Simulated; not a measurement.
## VH₂ in the fluorite structure (space group Fm-3m, No. 225)

Space group Fm-3m (No. 225); a = b = c = 4.1144 Å, α = β = γ = 90.00°

| atom | site | symmetry | x | y | z |
|---|---|---|---|---|---|
| V | 4a | m-3m | 0.0000 | 0.0000 | 0.0000 |
| H | 8c | -43m | 0.2500 | 0.2500 | 0.2500 |
(The calculation used a cell of 3 atoms; values per cell refer to that cell.)

The values are results of Kohn–Sham DFT with the PBEsol-D3(BJ) functional, run with PAW and 420 eV plane waves, no spin-orbit coupling, not measurements. Settings: 19×19×19 k-points, 0.05 eV Fermi–Dirac smearing.

- Volume per atom = 5.80 Å³
- Density = 5.05 g/cm³
- Band gap = zero
- Total energy = -972.741 eV/atom (σ→0; compares only within this code and set-up)

Relaxations keep the symmetry of their start, so a distortion to a lower symmetry or another phase is not found. The seeded moments were lost for the base. The base started in R-3m and relaxed to Fm-3m at this level.
